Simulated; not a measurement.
Band structure of Lu (P1, 4 atoms in the cell).

```
Lu
1.0
    3.49264     0.00000     0.00000
   -1.74632     3.02471     0.00000
    0.00000     0.00000    11.23759
Lu
4
Direct
  0.97558   0.98419   0.99958
  0.99146   0.99746   0.50645
  0.35613   0.67214   0.24705
  0.67683   0.34620   0.74692
```

Level of theory: PBE (plane waves, PAW).

Settings: basis.ecutwfc = 420 eV; kpoints.mp_grid.grid = 5 5 2; hamiltonian.xc = pbe; hamiltonian.pseudopotentials = {kind: paw} (the program's default PAW files); scf.occupations.method = gaussian; scf.occupations.width = 0.1 eV; kpoints.band_path.npoints = 8.

The starting cell was generated: these elements placed on a structure prototype, without a prior relaxation; it need not be a known phase or ordering of this composition. Its atoms were displaced at random from the sites of space group no. 194. Spin-orbit coupling is off.

Levels in eV from the Fermi level, bands 47 to 54:
```tsv
point	47	48	49	50	51	52	53	54
Γ	-4.37	-2.48	0.38	0.84	1.23	2.02	2.03	2.10
M	-1.72	-1.53	-0.56	-0.49	-0.24	0.28	0.94	1.23
K	-0.79	-0.58	-0.57	-0.54	-0.44	-0.40	0.34	0.64
A	-3.12	-3.06	0.37	0.52	1.80	2.01	2.13	2.13
L	-1.81	-1.68	-0.56	-0.52	0.03	0.06	1.07	1.53
H	-0.77	-0.76	-0.61	-0.56	-0.49	-0.43	0.64	0.68
```

Bands cross the Fermi level along this path, so the cell is metallic at this level.

Keys are those of the program.
